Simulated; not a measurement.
```xyz
24
Lattice="3.7296 0.0000 0.0000 -1.8648 3.2299 0.0000 0.0000 0.0000 41.6901" Properties=species:S:1:pos:R:3 pbc="T T T"
Zn     0.0000     2.1533     0.0791
S      0.0000     2.1533     2.4029
Zn     1.8648     1.0766     3.2867
S      1.8648     1.0766     5.6121
Zn     0.0000     2.1533     6.4963
S      0.0000     2.1533     8.8217
Zn     1.8648     1.0766     9.7061
S      1.8648     1.0766    12.0315
Zn     0.0000     2.1533    12.9161
S      0.0000     2.1533    15.2420
Zn     1.8648     1.0766    16.1210
S      1.8648     1.0766    18.4333
Cd     0.0000     2.1533    19.6692
S      0.0000     2.1533    22.1664
Cd     1.8648     1.0766    23.4090
S      1.8648     1.0766    25.9066
Cd     0.0000     2.1533    27.1492
S      0.0000     2.1533    29.6467
Cd     1.8648     1.0766    30.8892
S      1.8648     1.0766    33.3868
Cd     0.0000     2.1533    34.6292
S      0.0000     2.1533    37.1272
Cd     1.8648     1.0766    38.3707
S      1.8648     1.0766    40.8822
```

Methods: PBE (plane waves to 420 eV, PAW); r2SCAN (plane waves to 500 eV, PAW). Geometries and values that name no level are of the first. No spin–orbit coupling; PBE gaps are too small against experiment. Its k-point mesh 9×9×1, Fermi–Dirac width 0.01 eV.

**Question.** This cell holds two materials in layers. Name them, and give its gap.

**Answer.** A (0001) superlattice of 6 layers of ZnS and 6 of CdS (both in the wurtzite type), in-plane lattice that of ZnS strained by -3 %; the cell holds Zn6S12Cd6 (ZnS held in this type, which need not be the stable form).
The strain of bulk ZnS held on this lattice, in plane and along the normal is -3.00 %, then +1.79 %. The strain of bulk CdS held on this lattice, in plane and along the normal comes out as -11.12 %, then +9.49 % and the PBE gap of the superlattice over the mesh and listed points off it is 0.09 eV. The slope of the mean potential energy in ZnS is +6.3 MV/cm × e and the slope of the mean potential energy in CdS is -5.3 MV/cm × e. The r2SCAN gap of the superlattice over the mesh and listed points off it comes out as 0.37 eV.
